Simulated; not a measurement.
S on the 1x1 (111) surface of fcc Al, one in a 2x2 cell, energies for each (28.3 Å²). Energies are against ⅛ S8(g), without zero-point or thermal terms; each row is named by its start.

Computed with PBE (plane waves to 420 eV, PAW).

Slab: 17 atoms, 7.0 Å thick at the start under the adsorbate (thin: gaps and levels are the slab's own); k 6x6x1, smearing 0.1 eV, dipole-corrected; 8 atoms held, the rest relaxed; each run with such symmetry as its start has; spin-polarised, no spin-orbit, no U, no dispersion correction.

A negative adsorption energy means that the adsorbate is more stable on the surface than in its reference. Heights count from the host atoms within 0.3 Å of the top one.

```
starting site                           E_ads (eV)  height (Å)  nearest host atom (Å)  bonded to  Δ work function (eV)  lateral drift (Å)  moment (μB)
--------------------------------------  ----------  ----------  ---------------------  ---------  --------------------  -----------------  -----------
top Al                                       -0.38         [?]                Al 2.15         Al                  1.66                0.0          0.0
hollow Al-Al-Al over Al at depth 2.3 Å       -1.68        1.71                Al 2.38       3 Al                   [?]                0.0          0.0
hollow Al-Al-Al over Al at depth 4.6 Å       -1.96        1.63                Al 2.35       3 Al                  0.43                0.0          0.0
bridge Al-Al (span 2.9 Å)                    -1.96        1.64                Al 2.35       3 Al                  0.43                0.8          0.0
```

Task: Some entries are withheld; supply them.

Result: 
- top Al, height (Å): 2.04
- hollow Al-Al-Al over Al at depth 2.3 Å, Δ work function (eV): 0.52
